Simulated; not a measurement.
This concerns the formation energy of WSi12 (P6/mmm) from the elements. Reaction: W (bcc) + 12 Si (diamond) → WSi12 (P6/mmm). Negative: the products are lower in energy. The value is per atom of the solid.

WSi12 (P6/mmm), 13 atoms in the cell; this is a structure built by hand that this text hasn't matched to a measured one; spin state with PBE: run without spin, k-point mesh 6×6×6 on the run's own vectors.
```yaml
crystal:
  lattice:
    - [0.00000, 0.00000, 5.16953]
    - [7.09684, 0.00000, 0.00000]
    - [-3.54842, 6.14604, 0.00000]
  atoms:
    - { symbol: W, position: [0.00000, 0.00000, 0.00000] }
    - { symbol: Si, position: [0.73663, 0.33417, 0.00000] }
    - { symbol: Si, position: [0.26337, 0.33417, 0.00000] }
    - { symbol: Si, position: [0.73663, 0.33417, 0.33417] }
    - { symbol: Si, position: [0.26337, 0.33417, 0.33417] }
    - { symbol: Si, position: [0.73663, 0.00000, 0.33417] }
    - { symbol: Si, position: [0.26337, 0.00000, 0.33417] }
    - { symbol: Si, position: [0.73663, 0.66583, 0.00000] }
    - { symbol: Si, position: [0.26337, 0.66583, 0.00000] }
    - { symbol: Si, position: [0.73663, 0.66583, 0.66583] }
    - { symbol: Si, position: [0.26337, 0.66583, 0.66583] }
    - { symbol: Si, position: [0.73663, 0.00000, 0.66583] }
    - { symbol: Si, position: [0.26337, 0.00000, 0.66583] }
```

W (bcc, Im-3m), 1 atom in the cell; spin state with PBE: run without spin, k-point mesh 26×26×26 on the run's own vectors. Conventional cell: a = 3.159 Å, b = 3.159 Å, c = 3.159 Å, α = 90.00°, β = 90.00°, γ = 90.00°.

Si (diamond, Fd-3m), 2 atoms in the cell, k-point mesh 10×10×10 on the run's own vectors. Conventional cell: a = 5.4214 Å, b = 5.4214 Å, c = 5.4214 Å, α = 90.00°, β = 90.00°, γ = 90.00°.

Computed with an electronic-structure code (plane waves, PAW), the program's default PAW set, cutoff 420 eV, 500 eV for r2SCAN. The structures are at rest with PBE+D3(BJ); other levels are single points on them. Neutral cells; Fermi-Dirac smearing of at most 0.10 eV in the solids, energies taken to zero width. The lattices are those relaxed with PBE+D3(BJ), so at other levels the solids can be strained, which adds to the spread. A dispersion term (D3(BJ), or D4 for r2SCAN) was computed beside these levels and is taken off wherever the name lacks it. Static lattices, no vibrational contributions. The structures are the rest points that the relaxations reached, not proven lowest. Spin-orbit coupling is left out.

Question: Predict the value from r2SCAN.

Answer: 0.46 eV/atom, for W (bcc) + 12 Si (diamond) → WSi12 (P6/mmm).

Question: List the value at the remaining levels and say how far they part.

Answer: 
```json
[
 {"Method": "PBE+D3(BJ)", "value (eV/atom)": "0.34", "less r2SCAN": "-0.12"},
 {"Method": "r2SCAN+D4", "value (eV/atom)": "0.45", "less r2SCAN": "-0.01"}
]
```

The levels span 0.12 eV/atom, from PBE+D3(BJ) (0.34) to r2SCAN (0.46).

The program is a first-principles code.
